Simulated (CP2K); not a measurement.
# Short convergence ladders for the (001) slab of As (cut from a parent of space group no. 166; 6 atoms in the cell)

```xyz
6
Lattice="3.7788 0.0000 0.0000 -1.8894 3.2725 0.0000 0.0000 0.0000 22.3479" Properties=species:S:1:pos:R:3 pbc="T T T"
As     0.0000     0.0000     8.2794
As     1.8894     1.0908     7.0000
As     1.8894     1.0908    11.8136
As     0.0000     2.1817    10.5342
As     0.0000     2.1817    15.3479
As     0.0000     0.0000    14.0685
```

Base method: PBE, GPW, DZVP-MOLOPT-SR-GTH basis, GTH-PBE potentials (GTH_POTENTIALS) (CP2K).

Base settings: CUTOFF = 400 Ry; REL_CUTOFF = 50 Ry; SMEAR/METHOD = FERMI_DIRAC; ELECTRONIC_TEMPERATURE = 1160.45 K; KPOINTS/SCHEME = MONKHORST-PACK 5 5 1; XC_FUNCTIONAL = PBE; As/BASIS_SET = DZVP-MOLOPT-SR-GTH-q5; As/POTENTIAL = GTH-PBE-q5; METHOD = GPW; EPS_DEFAULT = 1e-11.

**The vacuum**

The mesh stays at the base's, so the ladder's end is converged at best in this setting alone.

Only quantities that move along the ladder and can be compared are tabulated; forces are left out, as grid noise moves with the cell.

```tsv
vacuum between outermost atoms (Å)	free energy less the last step's (meV/atom)
3.0	-41.43
4.0	-15.34
5.0	-4.85
6.0	-0.88
7.0	-0.08
8.0	0.00
10.0	0.00
12.0	0.00
14.0	0.00
17.0	0.00
20.0	0.00
25.0	0.00
30.0	0.00
```

Smallest vacuum between outermost atoms (Å) that holds the free energy within 0.5 meV/atom of the last step, with all finer ones: 7.0; the step before is off by 0.88 meV/atom.

**The k-point mesh**

Moved along: GAMMA_CENTERED.

Only quantities that move along the ladder and can be compared are tabulated.

```tsv
KPOINTS/SCHEME	free energy less the last step's (meV/atom)	largest difference of a force vector from the last step's (eV/Å)
MONKHORST-PACK 2 2 1	451.46	0.931
MONKHORST-PACK 3 3 1	39.00	0.550
MONKHORST-PACK 4 4 1	-15.69	0.300
MONKHORST-PACK 5 5 1	-10.48	0.189
MONKHORST-PACK 6 6 1	-6.74	0.117
MONKHORST-PACK 7 7 1	-3.95	0.075
MONKHORST-PACK 9 9 1	-0.88	0.019
MONKHORST-PACK 10 10 1	-0.42	0.004
MONKHORST-PACK 12 12 1	-0.08	0.008
MONKHORST-PACK 14 14 1	-0.05	0.006
MONKHORST-PACK 16 16 1	-0.06	0.002
MONKHORST-PACK 19 19 1	-0.02	0.001
MONKHORST-PACK 22 22 1	0.00	0.001
MONKHORST-PACK 26 26 1	0.00	0.000
```

Coarsest KPOINTS/SCHEME that holds the forces within 0.005 eV/Å of the last step, with all finer ones: MONKHORST-PACK 16 16 1; the step before is off by 0.006 eV/Å.

Coarsest KPOINTS/SCHEME that holds the free energy within 0.5 meV/atom of the last step, with all finer ones: MONKHORST-PACK 10 10 1; the step before is off by 0.88 meV/atom.

On the base run: the starting cell has typed, rounded lattice constants, without a prior relaxation at this level. The slab is cut from that crystal, and its faces are unrelaxed. Its lattice was rescaled by up to half a per cent. Spin polarisation is off, though cut faces can carry moments; the slab shows no gap. Values carry the incompleteness of an atom-centred basis. Without a gap this mesh is coarse (it stands for a supercell whose shortest in-plane vector is 19 Å).
